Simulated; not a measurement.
An input for (AlN)15/(GaN)5 zinc blende (110) superlattice on SiC (AlN and GaN held in this type, which need not be the stable form):

Input:
```yaml
crystal:
  lattice:
    - [3.097054772, 0.0, 0.0]
    - [0.0, 4.379786024, 0.0]
    - [0.0, 0.0, 31.661728344]
  atoms:
    - { symbol: Al, position: [0.0, 0.0, 0.0] }
    - { symbol: N, position: [0.5, 0.25, 0.0] }
    - { symbol: Al, position: [0.5, 0.5, 0.0492881] }
    - { symbol: N, position: [0.0, 0.75, 0.0492881] }
    - { symbol: Al, position: [0.0, 0.0, 0.0985763] }
    - { symbol: N, position: [0.5, 0.25, 0.0985763] }
    - { symbol: Al, position: [0.5, 0.5, 0.1478644] }
    - { symbol: N, position: [0.0, 0.75, 0.1478644] }
    - { symbol: Al, position: [0.0, 0.0, 0.1971526] }
    - { symbol: N, position: [0.5, 0.25, 0.1971526] }
    - { symbol: Al, position: [0.5, 0.5, 0.2464407] }
    - { symbol: N, position: [0.0, 0.75, 0.2464407] }
    - { symbol: Al, position: [0.0, 0.0, 0.2957289] }
    - { symbol: N, position: [0.5, 0.25, 0.2957289] }
    - { symbol: Al, position: [0.5, 0.5, 0.345017] }
    - { symbol: N, position: [0.0, 0.75, 0.345017] }
    - { symbol: Al, position: [0.0, 0.0, 0.3943052] }
    - { symbol: N, position: [0.5, 0.25, 0.3943052] }
    - { symbol: Al, position: [0.5, 0.5, 0.4435933] }
    - { symbol: N, position: [0.0, 0.75, 0.4435933] }
    - { symbol: Al, position: [0.0, 0.0, 0.4928815] }
    - { symbol: N, position: [0.5, 0.25, 0.4928815] }
    - { symbol: Al, position: [0.5, 0.5, 0.5421696] }
    - { symbol: N, position: [0.0, 0.75, 0.5421696] }
    - { symbol: Al, position: [0.0, 0.0, 0.5914578] }
    - { symbol: N, position: [0.5, 0.25, 0.5914578] }
    - { symbol: Al, position: [0.5, 0.5, 0.6407459] }
    - { symbol: N, position: [0.0, 0.75, 0.6407459] }
    - { symbol: Al, position: [0.0, 0.0, 0.6900341] }
    - { symbol: N, position: [0.5, 0.25, 0.6900341] }
    - { symbol: Ga, position: [0.5, 0.5, 0.7407459] }
    - { symbol: N, position: [0.0, 0.75, 0.7407459] }
    - { symbol: Ga, position: [0.0, 0.0, 0.7928815] }
    - { symbol: N, position: [0.5, 0.25, 0.7928815] }
    - { symbol: Ga, position: [0.5, 0.5, 0.845017] }
    - { symbol: N, position: [0.0, 0.75, 0.845017] }
    - { symbol: Ga, position: [0.0, 0.0, 0.8971526] }
    - { symbol: N, position: [0.5, 0.25, 0.8971526] }
    - { symbol: Ga, position: [0.5, 0.5, 0.9492881] }
    - { symbol: N, position: [0.0, 0.75, 0.9492881] }
basis:
  ecutwfc: 420
  ecutrho_ratio: 4
  xc_grid: 2
kpoints:
  mp_grid: { grid: [8, 6, 1] }
hamiltonian:
  xc: pbe
  dispersion: none
  pseudopotentials: { kind: paw }
scf:
  n_extra_bands: 17
  occupations: { method: fermi_dirac, width: 0.01 }
output:
  forces: true
  stress: true
  eigenstates:
    kpoints:
      - [0, 0, 0]
      - [0, 0, 0.5]
      - [0.5, 0.5, 0]
      - [0.5, 0, 0]
      - [0, 0.5, 0]
    e_range: [-4.0, 6.0]
    localisation: true
relax:
  f_tol: 0.02
  max_steps: 60
  cell: { fix: [a, b, angles], stress_tol: 0.08 }
```

All values below come from PBE (plane waves to 420 eV, PAW). Scalar-relativistic, without spin–orbit coupling. Its k-point mesh 8×6×1, Fermi–Dirac width 0.01 eV.

Task: What does the end of the output print (band table and long remarks left out, numbers rounded to eight decimals)?

Result: 
```
SCF converged after 6 iterations
Free energy (F): -34702.317378 eV
Harris-Foulkes:  -34702.317378 eV  (|F-HF|=2.91e-11)
Internal energy: -34702.317378 eV  (E = F + TS)
E sigma→0 (E₀):  -34702.317378 eV
Fermi energy:    9.528794 eV
--- Per-component energies (eV) ---
  E_band       = 131.210805
  E_kinetic    = 3622.937450
  E_local      = -57643.348559  (includes V_loc(G=0)·N_el)
  E_nonlocal   = 3202.894382
  E_hartree    = 27885.505099
  E_xc         = -2170.563419
  E_vxc        = -2288.858864  (∫ρ·V_xc dr)
  E_paw        = -19527.672630  (= ΣΔE_a)
  E_vpaw       = -2533.427233  (= ΣTr[D̂ρ^β])
  E_aug_tail   = 0.001516  (compensation charges beyond the density's cutoff)
  E_ewald      = 9927.928783
  E_smearing   = 0.000000  (= −TS)
  E_closure    = 0.000000  (closes the sum)
  Σ components = -34702.317378   (vs F -34702.317378, Δ=0.00e0)
--- Forces (eV/Å), atoms counted from 1 ---
  atom   1  Al     0.00000000    -0.00279647     0.00128009
  atom   2  N      0.00000000     0.00143449    -0.00217889
  atom   3  Al     0.00000000     0.00031161    -0.00434139
  atom   4  N      0.00000000     0.00044437     0.00564352
  atom   5  Al     0.00000000    -0.00244745    -0.00209280
  atom   6  N      0.00000000     0.00121065     0.00166793
  atom   7  Al     0.00000000     0.00064551    -0.00024833
  atom   8  N      0.00000000    -0.00000087     0.00137975
  atom   9  Al     0.00000000     0.00009519    -0.00026238
  atom  10  N      0.00000000     0.00034792     0.00040761
  atom  11  Al     0.00000000    -0.00007987    -0.00003897
  atom  12  N      0.00000000     0.00001189     0.00017802
  atom  13  Al     0.00000000     0.00016445    -0.00004390
  atom  14  N      0.00000000     0.00008754     0.00015602
  atom  15  Al     0.00000000    -0.00011171    0.00000000
  atom  16  N      0.00000000     0.00000592     0.00000000
  atom  17  Al     0.00000000     0.00016445     0.00004390
  atom  18  N      0.00000000     0.00008754    -0.00015602
  atom  19  Al     0.00000000    -0.00007987     0.00003897
  atom  20  N      0.00000000     0.00001189    -0.00017802
  atom  21  Al     0.00000000     0.00009519     0.00026238
  atom  22  N      0.00000000     0.00034792    -0.00040761
  atom  23  Al     0.00000000     0.00064551     0.00024833
  atom  24  N      0.00000000    -0.00000087    -0.00137975
  atom  25  Al     0.00000000    -0.00244745     0.00209280
  atom  26  N      0.00000000     0.00121065    -0.00166793
  atom  27  Al     0.00000000     0.00031161     0.00434139
  atom  28  N      0.00000000     0.00044437    -0.00564352
  atom  29  Al     0.00000000    -0.00279647    -0.00128009
  atom  30  N      0.00000000     0.00143449     0.00217889
  atom  31  Ga     0.00000000     0.00125170    -0.00394344
  atom  32  N      0.00000000     0.00155796     0.00097017
  atom  33  Ga     0.00000000    -0.00824771    -0.00464649
  atom  34  N     0.00000000     0.00112694     0.00540081
  atom  35  Ga     0.00000000     0.00659956     0.00000000
  atom  36  N      0.00000000     0.00326339     0.00000000
  atom  37  Ga     0.00000000    -0.00824771     0.00464649
  atom  38  N     0.00000000     0.00112694    -0.00540081
  atom  39  Ga     0.00000000     0.00125170     0.00394344
  atom  40  N      0.00000000     0.00155796    -0.00097017
  max |Σ_I F_I| component: 7.15e-6 eV/Å
--- Stress (GPa, compression-positive) ---
        6.830483      0.000000       0.000000
       0.000000       4.558696       0.000000
        0.000000       0.000000      -0.010876
  P = ⅓ Tr σ = 3.7928 GPa (37.928 kbar)
--- Relaxed structure (5 steps of the walk, 5 accepted, 1 SCFs on fresh bases) ---
  F+E_penalty+E_count = -34702.31737764 eV   max|allowed force component| = 8.248e-3 eV/Å   (the final SCF, on the basis selected at the relaxed cell)
  cell:  # Å, volume = 429.0532 Å³
    - [3.09705477, 0.0, 0.0]
    - [0.0, 4.37978602, 0.0]
    - [0.0, 0.0, 31.63074320]
  atoms:
    - { symbol: Al, position: [0.0, -0.00059839, -0.00036188] }
    - { symbol: N, position: [0.5, 0.24533816, 0.00037443] }
    - { symbol: Al, position: [0.5, 0.49868170, 0.04905655] }
    - { symbol: N, position: [0.0, 0.74882634, 0.04883264] }
    - { symbol: Al, position: [0.0, -0.00195792, 0.09824192] }
    - { symbol: N, position: [0.5, 0.24898655, 0.09832816] }
    - { symbol: Al, position: [0.5, 0.49787664, 0.14765022] }
    - { symbol: N, position: [0.0, 0.74899825, 0.14759994] }
    - { symbol: Al, position: [0.0, -0.00213124, 0.19696352] }
    - { symbol: N, position: [0.5, 0.24895534, 0.19698627] }
    - { symbol: Al, position: [0.5, 0.49786355, 0.24632673] }
    - { symbol: N, position: [0.0, 0.74896120, 0.24631596] }
    - { symbol: Al, position: [0.0, -0.00214091, 0.29566741] }
    - { symbol: N, position: [0.5, 0.24895282, 0.29567126] }
    - { symbol: Al, position: [0.5, 0.49785865, 0.34501703] }
    - { symbol: N, position: [0.0, 0.74895570, 0.34501703] }
    - { symbol: Al, position: [0.0, -0.00214091, 0.39436664] }
    - { symbol: N, position: [0.5, 0.24895282, 0.39436279] }
    - { symbol: Al, position: [0.5, 0.49786355, 0.44370732] }
    - { symbol: N, position: [0.0, 0.74896120, 0.44371809] }
    - { symbol: Al, position: [0.0, -0.00213124, 0.49307053] }
    - { symbol: N, position: [0.5, 0.24895534, 0.49304778] }
    - { symbol: Al, position: [0.5, 0.49787664, 0.54238383] }
    - { symbol: N, position: [0.0, 0.74899825, 0.54243411] }
    - { symbol: Al, position: [0.0, -0.00195792, 0.59179213] }
    - { symbol: N, position: [0.5, 0.24898655, 0.59170589] }
    - { symbol: Al, position: [0.5, 0.49868170, 0.64097750] }
    - { symbol: N, position: [0.0, 0.74882634, 0.64120141] }
    - { symbol: Al, position: [0.0, -0.00059839, 0.69039593] }
    - { symbol: N, position: [0.5, 0.24533816, 0.68965962] }
    - { symbol: Ga, position: [0.5, 0.49861819, 0.74099674] }
    - { symbol: N, position: [0.0, 0.76313629, 0.74040765] }
    - { symbol: Ga, position: [0.0, -0.00130729, 0.79293273] }
    - { symbol: N, position: [0.5, 0.26004622, 0.79304648] }
    - { symbol: Ga, position: [0.5, 0.49907333, 0.84501703] }
    - { symbol: N, position: [0.0, 0.75990132, 0.84501703] }
    - { symbol: Ga, position: [0.0, -0.00130729, 0.89710132] }
    - { symbol: N, position: [0.5, 0.26004622, 0.89698757] }
    - { symbol: Ga, position: [0.5, 0.49861819, 0.94903731] }
    - { symbol: N, position: [0.0, 0.76313629, 0.94962640] }
```

Cost: very roughly 9 core-minutes.
